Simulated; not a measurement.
Structure of amorphous Ti24Si24 (periodic cell):

```
TiSi
1.0
    9.01725    -0.10996     0.02750
   -0.10996     8.94129    -0.18541
    0.02750    -0.18541     9.20497
Ti Si
24 24
Direct
  0.18857   0.75929   0.90643
  0.61262   0.14485   0.45587
  0.47381   0.62619   0.31093
  0.70827   0.65747   0.75318
  0.06541   0.26742   0.14720
  0.10314   0.31038   0.53124
  0.21590   0.66287   0.56308
  0.43675   0.40420   0.54035
  0.30956   0.47528   0.04448
  0.92176   0.00109   0.29466
  0.26417   0.19481   0.85010
  0.56328   0.19214   0.99083
  0.64865   0.55009   0.04789
  0.19914   0.78898   0.24874
  0.72880   0.85941   0.50700
  0.76579   0.34839   0.70626
  0.76592   0.01249   0.77361
  0.11052   0.95975   0.56270
  0.99834   0.50788   0.87167
  0.44300   0.92151   0.72223
  0.72413   0.52573   0.43234
  0.89113   0.79425   0.01306
  0.57530   0.95846   0.20384
  0.96742   0.54697   0.18086
  0.55931   0.34644   0.25554
  0.51338   0.68067   0.56944
  0.97203   0.73088   0.41174
  0.74991   0.73555   0.25055
  0.96463   0.78933   0.73734
  0.54237   0.18016   0.71652
  0.41920   0.73315   0.08437
  0.99095   0.19914   0.79475
  0.09119   0.00079   0.04476
  0.84814   0.28584   0.33277
  0.82588   0.33111   0.00215
  0.87781   0.12488   0.54735
  0.94064   0.54827   0.60272
  0.40646   0.89462   0.43931
  0.33182   0.14102   0.55996
  0.43325   0.66492   0.82556
  0.22652   0.47071   0.32107
  0.19666   0.07923   0.31892
  0.24957   0.46902   0.75748
  0.81002   0.07182   0.05607
  0.62529   0.85006   0.94770
  0.50949   0.41394   0.83253
  0.33590   0.21013   0.14180
  0.36661   0.97537   0.99565
```

The numbers are results of PBE, scalar-relativistic without spin-orbit coupling (plane waves to 420 eV, PAW), not measurements. Neutral PBE cell, sampling for the levels, forces and stress (the geometry was relaxed on one k-point): a 2×2×2 Γ-centred mesh; Fermi-Dirac width 0.1 eV; no spin polarisation.

Preparation: random packing, a CHGNet melt and quench, and a DFT relaxation. The hot cell started wider than the set density and was brought back towards it in steps. It is the lowest in DFT energy of 2 quenches. It is a model cell: composition and starting density were chosen by hand, and all elements were melted together. No dispersion term was used. Its density started from a set value of 3.90 and ended at 4.08 g/cm³. The quench (nominally 160 K/ps over its main leg) was far faster than any real one, so the model tends to hold more defects than a real film. Values belong to this one cell and scatter from quench to quench. Volume and shape were free in the relaxation.

### Question
Give the spacing of the highest filled and lowest empty levels.

### Answer

Largest force and stress component left on a 2×2×2 Γ-centred mesh (the relaxation ran on one k-point at (1/4, 1/4, 1/4)): 0.19 eV/Å and 0.3 GPa
Gap on a 2×2×2 Γ-centred mesh (PBE): within the smearing (under twice its width)

Bonds are counted up to Ti-Ti 3.92 Å, Ti-Si 3.32 Å, Si-Si 2.74 Å.
